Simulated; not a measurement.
Here is the system:

```
VN
1.0
    0.00000     2.12868     2.12868
    2.05968     0.06900     2.05968
    2.05968     2.05968     0.06900
N V
1 1
Direct
  0.00000   0.00000   0.00000
  0.50000   0.50000   0.50000
```

Spin-polarised, with starting moments of sign N0 V+.

The values are results of plane-wave PAW DFT at the r2SCAN level (unnamed code 500 eV), no spin-orbit coupling, earlier PAW set, not measurements. Settings: 24×24×24 k-points, 0.1 eV Fermi–Dirac smearing.

What is the computed pressure (mean of the normal stresses, compression positive)?

1.5 GPa.

What band gap does the calculation give?

Zero.

Other magnetic orders, which the real material may have, were not ruled out. The cells carry an imposed strain or load. Stability against distortions was not tested. The cell was made from VN in the rock salt structure (space group Fm-3m, No. 225; ferromagnetic) by this change: tensor shear ε_yz = +3.35 %.
